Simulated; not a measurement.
We consider NaSnN (P6₃mc, No. 186, 6 atoms in the cell; start COD 7100128), described by G0W0@PBEsol+SOC (unnamed code hard PAW, contour deformation, complete-basis limit, spin–orbit shift from PBEsol).

Settings: largest k mesh 9×9×2 (not extrapolated in the mesh).

Cell (measured lattice):

```cif
data_N2Na2Sn2
_chemical_formula_sum 'Sn2 Na2 N2'
_space_group_name_H-M_alt 'P 1'
_space_group_IT_number 1
_cell_length_a 3.33060
_cell_length_b 3.33060
_cell_length_c 10.89190
_cell_angle_alpha 90.000
_cell_angle_beta 90.000
_cell_angle_gamma 120.000
loop_
_space_group_symop_operation_xyz
  'x, y, z'
loop_
_atom_site_label
_atom_site_type_symbol
_atom_site_fract_x
_atom_site_fract_y
_atom_site_fract_z
_atom_site_occupancy
Sn1 Sn 0.00000 0.00000 0.00004 1
Sn2 Sn 0.00000 0.00000 0.50004 1
Na1 Na 0.33333 0.66667 0.24660 1
Na2 Na 0.66667 0.33333 0.74660 1
N1 N 0.66667 0.33333 0.09800 1
N2 N 0.33333 0.66667 0.59800 1
```

Give the computed band gap.


- band gap: 1.69 eV

Note: filled d or f shells below the valence bands can shift G0W0 gaps through exchange with them, which wasn't tested here; the correction to the complete basis was taken at k points off the band edges; spin–orbit coupling enters as the shift of the gap found with a semilocal functional; the file's cell can be that of a phase stable at another temperature; cell and atoms aren't relaxed at this level.

The computed numbers hold no vibrational or temperature effects.
